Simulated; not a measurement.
Start from Pt in the fcc (Cu type) structure (space group Fm-3m, No. 225; relaxed with 0.1 eV smearing).

```xyz
1
Lattice="0.0000 1.9709 1.9709 1.9709 0.0000 1.9709 1.9709 1.9709 0.0000" Properties=species:S:1:pos:R:3 pbc="T T T"
Pt     0.0000     0.0000     0.0000
```

Cartesian axes are those of the cell as printed.

Method: r2SCAN (plane waves to 500 eV, PAW, spin-orbit coupling left out).

Strains are applied to the cell and any free atomic positions relax.

One change was made to it. Results:

```json
[
 {"quantity": "energy relative to the base (free energy F)", "base": "0 meV/atom", "after": "+1.0 meV/atom"},
 {"quantity": "shortest interatomic distance", "base": "278.7 pm", "after": "276.3 pm"}
]
```

Question: Which of these changes matches the shifts?
A) tensor shear ε_xy = +0.57 %
B) tensor shear ε_xy = +1.43 %
C) tensor shear ε_xy = +2.00 %
D) tensor shear ε_xy = +0.86 %
E) tensor shear ε_xy = +1.71 %

Answer: D, tensor shear ε_xy = +0.86 %. For comparison, the shortest interatomic distance in the other runs: tensor shear ε_xy = +0.57 % gives 277.1 pm; tensor shear ε_xy = +1.43 % gives 274.7 pm; tensor shear ε_xy = +1.71 % gives 274.0 pm; tensor shear ε_xy = +2.00 % gives 273.2 pm.

Whether these cells are dynamically stable was not tested. All final runs are without spin polarisation.

The program is a code for electronic structure.
